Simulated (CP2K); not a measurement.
A self-consistent single point of YBrO (P4/nmm, 6 atoms in the cell) with CP2K.

Method of the run: PBEsol, GPW, DZVP-MOLOPT-SR-GTH basis, GTH-PBE potentials (GTH_POTENTIALS) run with CP2K.

The change in words: lattice scaled by 0.98. Reference geometry:
```xyz
6
Lattice="3.8182 0.0000 0.0000 0.0000 3.8182 0.0000 0.0000 0.0000 8.5922" Properties=species:S:1:pos:R:3 pbc="T T T"
Y      0.0000     1.9091     1.1186
Y      1.9091     0.0000     7.4736
Br     0.0000     1.9091     5.8322
Br     1.9091     0.0000     2.7600
O      0.0000     0.0000     0.0000
O      1.9091     1.9091     0.0000
```

Reference input (self-consistent single point, DFT PBEsol, GPW, DZVP-MOLOPT-SR-GTH basis, GTH-PBE potentials (GTH_POTENTIALS)): CUTOFF = 500 Ry; REL_CUTOFF = 50 Ry; SMEAR/METHOD = FERMI_DIRAC; ELECTRONIC_TEMPERATURE = 580.23 K; KPOINTS/SCHEME = MONKHORST-PACK 7 7 3; XC_FUNCTIONAL = PBE:PBESOL; Y/BASIS_SET = DZVP-MOLOPT-SR-GTH-q11; Y/POTENTIAL = GTH-PBE-q11; Br/BASIS_SET = DZVP-MOLOPT-SR-GTH-q7; Br/POTENTIAL = GTH-PBE-q7; O/BASIS_SET = DZVP-MOLOPT-SR-GTH-q6; O/POTENTIAL = GTH-PBE-q6. This run's input differs from it in these lines:

```diff
@@ -66,5 +66,5 @@
     &CELL
-      A 3.81820900 0.00000000 0.00000000
-      B 0.00000000 3.81820900 0.00000000
-      C 0.00000000 0.00000000 8.59218500
+      A 3.74184500 0.00000000 0.00000000
+      B 0.00000000 3.74184500 0.00000000
+      C 0.00000000 0.00000000 8.42034100
       PERIODIC XYZ
```

The program printed (abridged):

```
 SCF WAVEFUNCTION OPTIMIZATION

  Step     Update method      Time    Convergence         Total energy    Change
     1 NoMix/Diag. 0.40E+00      -     1.80886925      -136.3540082635 -1.36E+02
     2 Broy./Diag. 0.40E+00      -     0.31349584      -132.5995053223  3.75E+00
     3 Broy./Diag. 0.40E+00      -     0.07416097      -135.4222016550 -2.82E+00
     4 Broy./Diag. 0.40E+00      -     0.03140514      -135.4331091287 -1.09E-02
     5 Broy./Diag. 0.40E+00      -     0.02825858      -135.4242502285  8.86E-03
     6 Broy./Diag. 0.40E+00      -     0.01239552      -135.7587497602 -3.34E-01
   [... 6 lines left out ...]
    13 Broy./Diag. 0.40E+00      -     0.00001122      -135.7228099383  2.92E-04
    14 Broy./Diag. 0.40E+00      -     0.00000132      -135.7228299185 -2.00E-05
    15 Broy./Diag. 0.40E+00      -     0.00000107      -135.7228222741  7.64E-06
    16 Broy./Diag. 0.40E+00      -     0.00000017      -135.7228319790 -9.70E-06
  *** SCF run converged in    16 steps ***

  Overlap energy of the core charge distribution:               0.00000000000222
  Self energy of the core charge distribution:               -282.06286620731686
  Core Hamiltonian energy:                                     68.10299011318430
  Hartree energy:                                             100.67839671054639
  Exchange-correlation energy:                                -22.44135259538726
  Electronic entropic energy:                                  -0.00000000000000
  Fermi energy:                                                 0.29083970941500

  Total energy:                                              -135.72283197897119
  Total energy (extrapolated to T->0):                       -135.72283197897119

                     Mulliken Population Analysis

   [... lines left out ...]

 STRESS| Analytical stress tensor [bar]
 STRESS|                        x                   y                   z
 STRESS|      x        6.73637721778E+04   1.32080494282E-04   1.68497899672E-04
 STRESS|      y        1.32080494282E-04   6.73637721753E+04   1.68520511675E-04
 STRESS|      z        1.68497899672E-04   1.68520511675E-04   5.06814740605E+04
 STRESS| 1/3 Trace                                             6.18030061379E+04
```

The run converged in 16 iterations. Against the reference run the free energy goes up by 22.3 meV/atom, the pressure goes from -0.04 to 6.18 GPa, the largest force goes from 0.162 to 1.097 eV/Å and the gap on the mesh goes from 4.472 to 4.662 eV.

The starting cell comes from a database of computed structures (which also holds hypothetical and non-ambient phases and stackings), without a prior relaxation at this level. Its lattice was rescaled by a random factor within 2.5 % of one. For this run, on top of that: lattice scaled by 0.98. Values carry the incompleteness of an atom-centred basis. The potentials were made for another functional than the one used. With a pressure of about 6 GPa the cell is away from its equilibrium volume at this level. Forces in this geometry exceed 1 eV/Å.

Cost on one core of a shared machine: roughly 40 s.
